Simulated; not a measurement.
Consider MoSe2 in the 2H-MoS2 type structure (space group P6_3/mmc, No. 194; a = 3.277 Å, c = 12.732 Å; layered, stacked along the Cartesian z axis).

The values are results of PBE-D3(BJ), spin-orbit coupling left out, not measurements.

Free-standing slabs (3 atom(s) a layer) normal to the stacking axis with 15 Å of vacuum; in-plane cell relaxed.

One change was made to it. Results:

```
quantity                         base           after
----------------------------  -------  --------------
band gap                      0.74 eV         1.55 eV
gap character                       –     direct at K
hole mass (in plane)                –  0.65 mₑ (at K)
in-plane lattice parameter a  3.277 Å         3.282 Å
```

Question: Name the change that was made.
(A) 3 layers
(B) 4 layers
(C) 1 layer
(D) 2 layers

Answer: C, 1 layer. For comparison, the band gap in the other runs: 2 layers gives 1.10 eV; 4 layers gives 0.85 eV; 3 layers gives 0.92 eV.

Masses are band curvatures over ±0.01 Å⁻¹ around the edge. Stability against distortions was not tested. Labels are those of the standard path for the cell's own space group.
